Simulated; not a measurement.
RbCl (CsCl type, Pm-3m); conventional cell a = b = c = 4.002 Å, α = β = γ = 90.00°.

The cell is a database entry relaxed within its symmetry; it need not be the phase found at ambient conditions. Unless called populations, κ holds the coherence term between modes besides the Boltzmann populations.

**Question.** Estimate the lattice thermal conductivity at 600 K from the phonon Boltzmann equation with three-phonon and isotope scattering, PBE functional, plane-wave PAW (third-order constants from a 54-atom supercell out to 6.0 Å, harmonic mesh 3×3×3, k mesh 6×6×6, scattering mesh 13×13×13).

**Answer.** κ = 0.53 W/(m K). The result is for a perfect infinite crystal and omits four-phonon processes.
